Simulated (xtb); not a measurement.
xtb 6.7.1, GFN1-xTB: Mn(k2OAc)(nacnac)(NH3)2, charge 0, multiplicity 6, 38 atoms. The geometry is a generated start, not checked to be a minimum at this level.

```yaml
method: GFN1-xTB
"--acc": 1 (default)
"--etemp (K)": 300 (default)
detailed input (--input): "none: ANC optimiser, Lindh (1995) Hessian, microcycle=20, maxdispl=1.0, hlow=0.01 (default)"
basis_functions: 114
valence_electrons: 97
```

Charge 0 and multiplicity 6 are set for this test and not shown to be the ground state. GFN-xTB has no spin term: --uhf 5 sets the occupations alone.

The structure is relaxed from this start with --opt LEVEL for the levels crude, sloppy, loose, lax, normal, tight, vtight, extreme, once each. Up to the end of the extreme run atoms move by at most 2.0 Å along an axis.

Problem. What is the loosest level that ends within 20 meV of the extreme run, and how many cycles does it take?

Solution. lax: 70 cycles against 122, ending 5.9 meV above.

```tsv
level	cycles	energy above the extreme run (meV)	gradient norm (eV/Å)
crude	7	290	0.41
sloppy	34	77	0.19
loose	44	54	0.071
lax	70	5.9	0.096
normal	83	1.5	0.013
tight	94	0.51	0.0060
vtight	122	under 0.01	0.0011
extreme	122	—	0.0011
```
